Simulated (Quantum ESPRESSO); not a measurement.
## Several settings converged on Be2Ag (Fd-3m, 6 atoms in the cell)

```
CELL_PARAMETERS angstrom
      0.00000     3.18048     3.18048
      3.18048     0.00000     3.18048
      3.18048     3.18048     0.00000
ATOMIC_POSITIONS crystal
  Be 0.62500 0.62500 0.12500
  Be 0.62500 0.12500 0.62500
  Be 0.62500 0.62500 0.62500
  Be 0.12500 0.62500 0.62500
  Ag 0.25000 0.25000 0.25000
  Ag 0.00000 0.00000 0.00000
```

Base method: LDA (PZ), GBRV 1.5 ultrasoft (LDA) pseudopotentials (plane waves; Quantum ESPRESSO).

Base settings: ecutwfc = 40 Ry; ecutrho = 320 Ry; occupations = smearing; smearing = fermi-dirac; degauss = 0.0073499 Ry; potentials = {Be: be_lda_v1.4.uspp.F.UPF, Ag: ag_lda_v1.4.uspp.F.UPF}; K_POINTS = automatic 4 4 4 0 0 0; conv_thr = 1e-10 Ry; mixing_beta = 0.4.

Core times come from one kind of shared machine, to one figure; runs under 30 s give none.

**Zone-centre phonons against the cutoff**

In this ladder: ph.x.tr2_ph = 1e-14; ph.x.fildyn = dyn.G; dynmat.x.fildyn = dyn.G; dynmat.x.asr = simple. Moved along: ecutrho.

The mesh stays at the base's, so the ladder's end is converged at best in this setting alone.

Frequencies are those of the unrelaxed cell, without the LO-TO term of polar crystals.

Only quantities that move along the ladder and can be compared are tabulated.

```csv
ecutwfc,highest zone-centre frequency (cm⁻¹),lowest optical frequency (cm⁻¹)
20 Ry,535.5,193.5
28 Ry,628.4,160.7
34 Ry,629.7,163.5
40 Ry,623.7,164.7
```

Coarsest ecutwfc that holds the lowest optical frequency within 10 cm⁻¹ of the last step, with all finer ones: 28 Ry; the step before is off by 29 cm⁻¹.

Coarsest ecutwfc that holds the highest zone-centre frequency within 10 cm⁻¹: not settled: the last two steps still differ by 6.0 cm⁻¹, over half the tolerance, so the ladder does not show it.

**The force threshold of a relaxation**

On Be2Ag (R3m, 6 atoms in the cell): one atom moved by 0.15 angstrom.

In this ladder: calculation = relax; tprnfor = default; tstress = default.

The mesh stays at the base's, so the ladder's end is converged at best in this setting alone.

Only quantities that move along the ladder and can be compared are tabulated.

| forc_conv_thr | free energy less the last step's (meV/atom) | largest force left (eV/Å) | relaxation steps | core time / last (rough) |
|---|---|---|---|---|
| 0.0078 Ry/bohr | 0.12 | 0.0434 | 5 | 0.8 |
| 0.0019 Ry/bohr | 0.12 | 0.0434 | 5 | 0.6 |
| 0.00078 Ry/bohr | 0.06 | 0.0318 | 6 | 0.7 |
| 3.9e-05 Ry/bohr | 0.00 | 0.0015 | 11 | 1 |

Coarsest forc_conv_thr that holds the free energy within 0.1 meV/atom of the last step: 0.00078 Ry/bohr; the step before is off by 0.12 meV/atom.

The largest force left goes to zero as the threshold is tightened; of these steps only the last, 3.9e-05 Ry/bohr, brings it under 0.02 eV/Å.

On the base run: the starting cell comes from a database of computed structures (which also holds hypothetical and non-ambient phases and stackings), without a prior relaxation at this level. Its lattice was rescaled by up to half a per cent. In the base run, with a pressure of about -6 GPa the cell is away from its equilibrium volume at this level. Without a gap this mesh is coarse (it stands for a supercell whose shortest vector is 18 Å).
